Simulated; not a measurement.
**bcc W: the defect H interstitial**

Level of theory: PBE, PAW (plane waves to 420 eV). Cell and caveats: 54-site cell; 4×4×4 shifted k-points; start: void with 4W nearest; no spin–orbit coupling; energies good to tenths of an eV; the relaxation kept the symmetry of the starting site.

Neighbours after relaxation, in Å: of the H atom: W 1.85, W 1.85, W 1.85, W 1.85.

Formation energies E_f are those of the neutral cell. Chemical conditions: host crystal and elements as references (Δμ(H) = 0.00 eV; H taken from its element, since no compound that bounds it was computed at this level; only phases computed here count, gases as isolated molecules at 0 K). Reference phases: H: H2 molecule in a box.

The name describes the start; the neighbours show where the added atom ended.

```csv
charge,moment (μB),point group,largest move off a lattice site (Å),"E_f, host crystal and elements as references (eV)"
0,not spin-polarised,D2d,0.07,0.90
```

Point groups are those of the whole cell at tolerances of 0.03 and 0.1 Å ("near" where only the looser one holds); none is given for unsettled states.

No other site or start that was run ended lower by more than 0.1 eV.
